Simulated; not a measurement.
## What holes 3.0×10^21 cm⁻³ does to HfO2

Consider HfO2 (space group P4_2/nmc, No. 137; a = 3.605 Å, c = 5.265 Å).

One thing is altered: 0.205 holes added to each cell, a density of 3.0×10^21 cm⁻³, with a uniform compensating background at fixed cell and a 300 K Fermi–Dirac width.

Level of theory: PBE (plane waves to 420 eV, PAW, no spin-orbit coupling), earlier PAW set. Settings: 13×13×9 k-points, 0.0259 eV Fermi–Dirac smearing.

- Gap between the host's bands = 4.74 eV (base 4.67 eV)
- Gap character = indirect, Z → Γ (base indirect, Z → Γ)
- Largest internal atomic displacement = 0.012 Å
- Fermi level relative to the doped band's edge (positive inside the band; to 0.05 eV) = +0.10 eV

Final structure:

```yaml
crystal:
  lattice:
    - [3.60482, 0.00000, 0.00000]
    - [0.00000, 3.60482, 0.00000]
    - [0.00000, 0.00000, 5.26502]
  atoms:
    - { symbol: Hf, position: [0.00000, 0.00000, 0.00000] }
    - { symbol: Hf, position: [0.50000, 0.50000, 0.50000] }
    - { symbol: O, position: [0.00000, 0.50000, 0.19545] }
    - { symbol: O, position: [0.00000, 0.50000, 0.69545] }
    - { symbol: O, position: [0.50000, 0.00000, 0.30455] }
    - { symbol: O, position: [0.50000, 0.00000, 0.80455] }
```
Cell charge +0.205252.

Carriers are added with a uniform compensating background; total energy and stress of such cells depend on the potential's zero and are not compared; many-body gap narrowing is missing at this level. Spin-orbit coupling, missing from the scalar runs, can matter with Hf. The run is not spin-polarised, and its six-atom cell spreads the holes evenly over all cells: holes that self-trap on oxygen as small polarons, which PBE tends to miss in oxides such as HfO2, cannot appear here. No phonon test of stability was made. This is not the structure that HfO2 has at room temperature and ambient pressure.

The program is an electronic-structure code.
